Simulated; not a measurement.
A 95-atom cell of Si on the Zr site + O vacancy in polar orthorhombic ZrO2, charge 0, off equilibrium (a step of a relaxation). Calculation: PBE, PAW (plane waves to 420 eV). 2×2×2 shifted k-points, no spin polarisation. The relaxation began from the geometry relaxed at the charge before, with small random moves.

```
95
Lattice="10.648 0.000 0.000 0.000 10.196 0.000 0.000 0.000 10.256" Properties=species:S:1:pos:R:3 pbc="T T T"
Si     0.560     0.786     1.089
Zr     2.520     1.444     3.902
Zr     2.864     3.809     1.502
Zr     5.216     3.789     3.964
O      0.729     0.484     2.743
O      0.864     2.263     0.225
O      1.581     2.892     2.823
O      1.966     0.101     0.468
O      3.488     4.865     3.171
O      3.687     2.423     0.120
O      4.225     2.434     2.670
O      4.610     4.794     0.597
Zr     0.139     1.349     6.473
Zr     2.505     1.351     9.024
Zr     2.799     3.752     6.504
Zr     5.144     3.768     9.055
O      0.786     0.257     8.143
O      1.219     2.689     5.319
O      1.449     2.756     7.894
O      1.829     0.244     5.486
O      3.406     4.788     8.266
O      3.842     2.395     5.228
O      4.102     2.371     7.795
O      4.595     4.776     5.730
Zr     0.158     6.454     1.341
Zr     2.490     6.484     3.942
Zr     2.916     8.736     1.361
Zr     5.159     8.857     3.948
O      0.776     5.487     3.139
O      1.205     7.769     0.076
O      1.500     7.886     2.651
O      1.887     5.307     0.531
O      3.415     9.936     3.074
O      3.890     7.423     0.070
O      4.178     7.491     2.656
O      4.582     9.873     0.528
Zr     0.156     6.421     6.492
Zr     2.468     6.418     9.020
Zr     2.789     8.862     6.457
Zr     5.163     8.835     9.014
O      0.713     5.400     8.280
O      1.168     7.807     5.208
O      1.451     7.803     7.764
O      1.928     5.416     5.706
O      3.395     9.905     8.205
O      3.840     7.505     5.209
O      4.109     7.491     7.754
O      4.554     9.907     5.687
Zr     5.464     1.319     1.369
Zr     7.810     1.255     3.996
Zr     8.033     3.839     1.338
Zr    10.601     3.767     3.910
O      6.067     0.278     3.136
O      6.360     2.690     0.101
O      6.946     2.612     2.630
O      7.258     0.307     0.544
O      8.836     4.758     3.114
O      8.925     2.631    -0.018
O      9.914     4.827     0.547
Zr     5.457     1.371     6.507
Zr     7.771     1.386     9.040
Zr     8.161     3.748     6.453
Zr    10.393     3.686     9.160
O      6.038     0.319     8.267
O      6.513     2.700     5.228
O      6.779     2.749     7.777
O      7.210     0.302     5.744
O      8.735     4.794     8.239
O      9.219     2.438     5.065
O      9.436     2.369     7.721
O      9.914     4.784     5.699
Zr     5.524     6.472     1.320
Zr     7.874     6.441     3.909
Zr     8.150     8.909     1.333
Zr    10.531     8.881     3.908
O      6.162     5.367     3.078
O      6.530     7.853     0.050
O      6.851     7.807     2.616
O      7.252     5.467     0.526
O      8.774     9.928     3.142
O      9.197     7.574     0.060
O      9.508     7.523     2.632
O      9.990    10.022     0.500
Zr     5.484     6.458     6.487
Zr     7.845     6.475     9.011
Zr     8.149     8.839     6.472
Zr    10.513     8.832     8.981
O      6.063     5.434     8.278
O      6.516     7.805     5.189
O      6.790     7.822     7.748
O      7.248     5.402     5.679
O      8.752     9.887     8.252
O      9.199     7.521     5.168
O      9.443     7.482     7.743
O      9.871     9.940     5.619
```

Which atoms (counted from 1) feel the largest forces, and how much energy is released by the end of this relaxation?


| atom | Fx | Fy | Fz | size (eV/Å) |
|---|---|---|---|---|
| Zr51 | 0.96 | -1.11 | 1.21 | 1.90 |
| Zr50 | 0.31 | 1.10 | -0.74 | 1.36 |
| Si1 | -0.18 | 1.02 | 0.57 | 1.18 |
| Zr52 | -1.10 | -0.13 | -0.36 | 1.17 |
| O6 | 0.01 | -0.93 | 0.33 | 0.98 |
| Zr2 | 0.16 | -0.91 | -0.15 | 0.93 |
Relaxation lowers the energy by 0.61 eV.
